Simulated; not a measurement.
Worked calculations on one periodic cell of amorphous Nb$_{20}$O$_{40}$: Nb20O40, 60 atoms, volume 990.7 Å³, made by a melt-quench on the CHGNet potential and relaxed with DFT. O atoms were pushed apart under 1.9 Å during the dynamics, to hinder bonds among them. It is a model cell: composition and starting density were chosen by hand, and all elements were melted together. Method: PBE, scalar-relativistic without spin-orbit coupling (plane waves to 420 eV, PAW). Sampling: a 2×2×2 Γ-centred mesh; Fermi-Dirac width 0.02 eV; no spin polarisation. Its volume was held where the quench left it, its shape was held as a cube, and it stands at a mean pressure of -2.1 GPa with stress components up to 2.8 GPa; the relaxation ran on the zone centre alone. Its density went from a set 4.19 to 4.19 g/cm³. The cell is small and was quenched far faster than a real film, so it is one sample of the glass.

Problem. Count formal charges (Nb +5, O -2). What does the count lead one to expect at the Fermi level, and what does the calculation give?

Solution. 20 × (+5) + 40 × (-2) = +20. 20 electrons are left on cation states, in cation-cation bonds, defect levels or the conduction band. On this mesh the highest filled and lowest empty level lie 0.12 eV apart, which parts defect or band states and needn't be the band gap. The run without spin polarisation rules out local moments on Nb, which could change this spacing.

The cell was scaled and its atoms relaxed again at each volume (the zone centre alone): 931.3 Å³, -0.63 GPa; 990.7 Å³, -2.18 GPa; 1050.2 Å³, -3.35 GPa.

Problem. Estimate the bulk modulus over this range from B = −dP/d ln V.

Solution. Between the ends: −(-3.35 − -0.63) / ln(1050.2/931.3) = 23 GPa, a mean over the range at 0 K with the atoms relaxed. The cell is under tension and much less dense than crystalline NbO$_2$, and its network rearranges between the volumes, which softens the response. The figure is thus no elastic modulus of a dense NbO$_2$ glass.
